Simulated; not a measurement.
The starting structures come from a database of crystals and need not be the phases stable at ambient conditions.

Input:

```xyz
12
Lattice="6.0727 0.0000 0.0000 0.0000 9.0250 0.0000 0.0000 4.5125 2.6053" Properties=species:S:1:pos:R:3 pbc="T T T"
Na     4.5545    10.5291     2.6053
Na     1.5182     3.0083     0.0000
Na     3.0363     0.0000     0.0000
Na     0.0000     0.0000     0.0000
C      4.5545     3.0083     0.0000
C      1.5182    10.5291     2.6053
O      4.5545     3.6535     1.1174
O      1.5182     9.8840     1.4879
O      1.5182     7.3069     0.0000
O      4.5545     1.7180     0.0000
O      4.5545     8.1660     1.4879
O      1.5182     5.3715     1.1174
```

Space group of this cell: P6_3/mmc. The cell is taken as given.

Transport runs along the normal of the first two printed cell vectors, the (110) plane of the conventional cell.

No gap correction and no spin-orbit coupling; mid-gap values are interpolated between computed energies.

**Question.** Predict the band gap and the smallest decay constant κ at mid-gap from r2SCAN.

**Answer.** Gap 4.05 eV on a 6×12×12 mesh; κ = 0.449 1/Å, at the zone centre.
